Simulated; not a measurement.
A computed series for MnSi: response to strain and stress

Consider MnSi (space group P2_13, No. 198; ferromagnetic).

```yaml
crystal:
  lattice:
    - [4.51764, 0.00000, 0.00000]
    - [0.00000, 4.51764, 0.00000]
    - [0.00000, 0.00000, 4.51764]
  atoms:
    - { symbol: Mn, position: [0.13644, 0.13644, 0.13644] }
    - { symbol: Mn, position: [0.63644, 0.36356, 0.86356] }
    - { symbol: Mn, position: [0.86356, 0.63644, 0.36356] }
    - { symbol: Mn, position: [0.36356, 0.86356, 0.63644] }
    - { symbol: Si, position: [0.84518, 0.84518, 0.84518] }
    - { symbol: Si, position: [0.34518, 0.65482, 0.15482] }
    - { symbol: Si, position: [0.15482, 0.34518, 0.65482] }
    - { symbol: Si, position: [0.65482, 0.15482, 0.34518] }
```

Cartesian axes are those of the cell as printed.

Strains are applied to the cell and any free atomic positions relax; under stress the whole cell relaxes.

All numbers come from DFT with PBE, PAW potentials and a 420 eV plane-wave cutoff, without spin-orbit coupling.

Candidates:
(a) uniaxial stress, 0.5 GPa compression along z
(b) uniaxial strain ε_yy = −2.45 %
(c) uniaxial strain ε_yy = −3.79 %
(d) uniaxial strain ε_zz = −3.51 %

Notes on the quantities. energy relative to the base: free energy F.

### Question
Order them by energy relative to the base, highest first.

### Answer
(c) uniaxial strain ε_yy = −3.79 % (+22 meV/atom), (d) uniaxial strain ε_zz = −3.51 % (+19 meV/atom), (b) uniaxial strain ε_yy = −2.45 % (+8.9 meV/atom), (a) uniaxial stress, 0.5 GPa compression along z (0.0 meV/atom)

The magnetic state is the one reached from the starting moments; the real material's order can differ, and small cells can't hold many antiferromagnetic ones. Without a gap, meshes like the base's 10×10×10 leave anisotropic stresses uncertain by several tenths of a GPa, and small strain energies with them. Beyond what the load breaks, stability against distortions was not tested.
